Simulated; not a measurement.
Take Rb2NaCrF6 (space group Fm-3m, No. 225; a = 8.395 Å; ferromagnetic) as the base. Axes: x, y, z lie along the cube axes.

Computed with r2SCAN, no SOC, earlier PAW set.

It is then changed as follows: uniaxial strain ε_xx = +2.75 %, all other strain components held at zero, atoms relaxed at fixed cell.

Q: Predict the stress tensor and what it implies for the stiffness.

A: Stress of the strained cell less that of the base (GPa, compression positive):
```
   -2.1     0.0     0.0
    0.0    -0.7     0.0
    0.0     0.0    -0.7
```

Then −Δσ_ii/ε with ε = 0.0275 gives secant stiffness values (nonlinear terms included at this strain): C11 ≈ 75 GPa, C12 ≈ 26 GPa and C13 ≈ 26 GPa.

Whether these cells are dynamically stable was not tested. No Hubbard U is applied and the magnetic state is the run's own (Rb2NaCrF6 ferromagnetic); other magnetic orders, which need larger cells, were not tried and can change the gap.
